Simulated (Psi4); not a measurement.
Psi4 1.11, WB97X/def2-svp: Cu(H)(C2H4) (C=C.[CuH]), 8 atoms. The geometry is a generated start, not checked to be a minimum at this level.

```yaml
task: energy
method: wb97x
basis: def2-svp
memory: 3 GB
maxiter: 100
keys_of_the_molecule_block: symmetry c1
scf_type: df (default)
e_convergence: 1e-06 (default)
d_convergence: 1e-06 (default)
dft_radial_points: 75 (default)
dft_spherical_points: 302 (default)
basis_functions: 84
grid_points: 173740
```

```xyz
8

Cu     0.6045    -0.5112     1.1082
H      1.3419    -1.6076     1.7562
C     -0.1528    -0.2129    -0.8266
C     -0.3988     0.8296     0.0324
H      0.6818    -0.2010    -1.5095
H     -0.8893    -0.9813    -1.0036
H     -1.3861     0.9481     0.4731
H      0.1988     1.7364    -0.0301
```

Charge 0 and multiplicity 1 are set for this test and not shown to be the ground state.

With the defaults (diis = true, scf_initial_accelerator = adiis, damping_percentage = 0, soscf = false, soscf_start_convergence = 0.01, diis_max_vecs = 10, guess = auto, which took SAD) it converges in 11 SCF iterations. One run each on 2 threads, with these changes:
- diis = false, scf_initial_accelerator = none, damping_percentage = 60
- soscf = true, soscf_start_convergence = 0.1
- guess = sap
- scf_initial_accelerator = ediis
- soscf = true, soscf_start_convergence = 0.001
- diis_max_vecs = 20
- guess = core
- damping_percentage = 20
- guess = gwh

### Question
Name the settings that don't reach the solution of the defaults.

### Answer
No convergence: diis = false, scf_initial_accelerator = none, damping_percentage = 60 (the run ends without SCF convergence in 100 iterations). The rest reach the solution of the defaults.

```json
[
 {"setting": "soscf = true, soscf_start_convergence = 0.1", "SCF iterations": "7", "JK calls": "28", "end": "same solution"},
 {"setting": "soscf = true, soscf_start_convergence = 0.001", "SCF iterations": "8", "JK calls": "19", "end": "same solution"},
 {"setting": "the defaults", "SCF iterations": "11", "JK calls": "12", "end": "same solution"},
 {"setting": "diis_max_vecs = 20", "SCF iterations": "11", "JK calls": "12", "end": "same solution"},
 {"setting": "scf_initial_accelerator = ediis", "SCF iterations": "11", "JK calls": "12", "end": "same solution"},
 {"setting": "guess = sap", "SCF iterations": "12", "JK calls": "12", "end": "same solution"},
 {"setting": "guess = gwh", "SCF iterations": "15", "JK calls": "15", "end": "same solution"},
 {"setting": "guess = core", "SCF iterations": "21", "JK calls": "21", "end": "same solution"},
 {"setting": "damping_percentage = 20", "SCF iterations": "22", "JK calls": "23", "end": "same solution"},
 {"setting": "diis = false, scf_initial_accelerator = none, damping_percentage = 60", "SCF iterations": "100", "JK calls": "101", "end": "no convergence"}
]
```

An SOSCF iteration holds several JK calls; a Hückel guess adds calls on atoms. 1 further run of the study ended by our limits or in an error and is left out.
